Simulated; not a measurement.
**A computed series for ZrN: response to strain**

Start from ZrN in the rock salt structure (space group Fm-3m, No. 225; a = 4.586 Å; relaxed with 0.1 eV smearing). Axes: x, y, z lie along the cube axes.

Strains are applied to the cell and any free atomic positions relax; under biaxial strain the out-of-plane vector relaxes too.

Method: r2SCAN (PAW; 500 eV plane waves; scalar-relativistic without spin-orbit coupling).

Candidates:
(a) tensor shear ε_xz = −1.80 %
(b) uniaxial strain ε_xx = −1.83 %
(c) tensor shear ε_xy = +2.93 %
(d) biaxial strain +0.86 %, plane normal [110], relaxed out of plane

Notes on the quantities. energy relative to the base: free energy F.

Question: Order them by energy relative to the base, highest first.

Answer: (c) tensor shear ε_xy = +2.93 % (+17 meV/atom), (b) uniaxial strain ε_xx = −1.83 % (+7.5 meV/atom), (a) tensor shear ε_xz = −1.80 % (+6.3 meV/atom), (d) biaxial strain +0.86 %, plane normal [110], relaxed out of plane (+2.8 meV/atom)

A biaxial case was relaxed in a doubled cell and then solved in the primitive one. Whether these cells are dynamically stable was not tested. All final runs are without spin polarisation. An odd electron count without spin: ZrN.
